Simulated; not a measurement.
## Dislocation cores: C (diamond structure), 30 degree partial dipole on the glide set

Level of theory: PBE (plane waves to 420 eV, PAW).

Two lines of opposite Burgers vector (1.458 Å) along the third cell vector, in a periodic array with alternating signs; 192 atoms, 2 lattice period(s) along the line, lines started 8.748 Å apart from the isotropic elastic field, cell sheared by the plastic strain and held. Neutral cell. Start: start 0.1 of the period along x, slip sign +1, 2 period. The relaxation kept the symmetry of its start, so a lower minimum of less symmetry isn't excluded. k-points: Γ-centred 1×1×4 mesh; occupations: Fermi-Dirac, 0.050 eV; spin polarisation not allowed. Scalar-relativistic, no spin-orbit coupling.

This is the lowest structure found from a few starts, not a proven ground state.

| Quantity | Result |
|---|---|
| energy over the perfect cell per length of line (core and elastic energy of this array, and the fault between the partials) | 1.484 eV/Å |
| distance between the nearest two lines after relaxation | 8.1 Å |
| pressure of the held cell | 2.89 GPa |
| place of the lines against their start | within 1.6 Å |
| number of neighbours within 1.829 Å | 3 for 4 atoms, 4 for 188 atoms |
| mean C-C distance (least to greatest) | 1.544 Å (1.465 to 1.643) |
| electronic character of the cell | no gap resolved at this smearing |
